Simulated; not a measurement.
```
CELL_PARAMETERS angstrom
      3.40098     0.00000     0.00000
     -1.70049     3.03643     0.00000
      0.00000     0.00000     5.48202
ATOMIC_POSITIONS crystal
  Lu 0.66443 0.32887 0.75000
  Lu 0.33557 0.67113 0.25000
```

No spin polarisation.

Level of theory: PBE (PAW, no spin-orbit coupling). Settings: 19×19×11 k-points, 0.1 eV Fermi–Dirac smearing.

Predict the space group, band gap and pressure.


- Space group = Cmcm (No. 63)
- Band gap = zero
- Pressure (mean of the normal stresses, compression positive) = 1.5 GPa

The cells carry an imposed strain or load. No phonon test of stability was made. The cell was made from Lu in the hcp (Mg type) structure (space group P6_3/mmc, No. 194) by this change: uniaxial strain ε_xx = −3.00 %.
